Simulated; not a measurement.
ZnGa₃N₃O (model structure, P3m1, No. 156, 8 atoms in the cell): properties by level of theory

| level (code) | equilibrium lattice constant a (Å) | c axis length (Å) | bulk modulus B0 (GPa) | cohesive energy (eV/atom) |
|---|---|---|---|---|
| LDA | (withheld) | (withheld) | 145 | 5.01 |
| PBE | (withheld) | (withheld) | (withheld) | 4.02 |
| PBEsol | 3.219 | 10.505 | 121 | 4.45 |

Q: Fill in the missing entries.

A: 
- LDA, equilibrium lattice constant a (Å): 3.188
- LDA, c axis length (Å): 10.351
- PBE, equilibrium lattice constant a (Å): 3.255
- PBE, c axis length (Å): 10.764
- PBE, bulk modulus B0 (GPa): 78.2

Caveats: the bulk modulus is −V dP/dV from two relaxed cells at ±2 % in volume (LDA, PBE, PBEsol). The program's density-functional and Hartree–Fock values are scalar-relativistic unless marked +SOC, with PAW data made under PBE.

Free atoms are spin-polarised, in the lowest state found; at levels without +SOC their spin–orbit coupling is left out.

The computed numbers hold no vibrational or temperature effects.

A model structure was made by putting elements into a prototype or built by hand; it is no filed structure, need not be a known phase, and can be a saddle point held by its symmetry.
